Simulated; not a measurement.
Point defect Ba on the Zr site + O vacancy in metastable polar orthorhombic ZrO2

Calculation: PBE, PAW (plane waves to 420 eV). Cell: 96 sites, 2×2×2 repeats of a cell of 12 atoms; final energies on a 2×2×2 shifted mesh. Sites at the start: the Zr site; O(2) 2.14 Å away. Charged cells carry a point-charge image correction with potential alignment at far atoms. Dielectric constants: PBE linear response of the host. Finite-size and sampling errors can reach tenths of an eV here. Spin–orbit coupling is left out. Each state is the lowest found from its start.

Formation energies E_f are given with the Fermi level at the valence-band maximum. Chemical conditions: O-rich (Δμ(O) = 0.00 eV, Δμ(Zr) = -10.19 eV, Δμ(Ba) = -5.65 eV, bounded by BaO2 (I4/mmm); only phases computed here count, gases as isolated molecules at 0 K; BaZrO3 isn't among them, and would hold Δμ(Ba) lower and so raise E_f). Reference phases: Ba: bcc Ba, O: O2 molecule in a box, Zr: hcp Zr.

The name describes the start; the neighbours show where the atoms ended.

Charges with a result: +2, +1, 0. Others weren't obtained, and one of them could lie lower, also by skipping a charge.

```csv
charge,moment (μB),point group,largest move off a lattice site (Å),neighbours of the last Ba atom of the defect at the end (Å),image correction with alignment (eV),"E_f, O-rich (eV)"
+2†,not spin-polarised,–,0.57,"O 2.40, O 2.52, O 2.54, O 2.56, O 2.60, O 2.61, O 2.83",-0.01,–
+1†,1.0,–,0.57,"O 2.43, O 2.52, O 2.54, O 2.56, O 2.57, O 2.61, O 2.84",-0.03,–
0,not spin-polarised,C1,0.63,"O 2.40, O 2.52, O 2.54, O 2.58, O 2.61, O 2.63, O 2.84",0.00,2.88
```

† Not settled in this cell, so no level is given: charge +2: a level filled in part, carriers not clearly localised, level within 0.1 eV of a band edge or past it; charge +1: level within 0.1 eV of a band edge or past it.

Point groups are those of the whole cell at tolerances of 0.03 and 0.1 Å ("near" where only the looser one holds); none is given for unsettled states.

Flagged in the runs: a host whose relaxation on this sampling wasn't shown to rest.

All states together cost very roughly 5 core-hours.
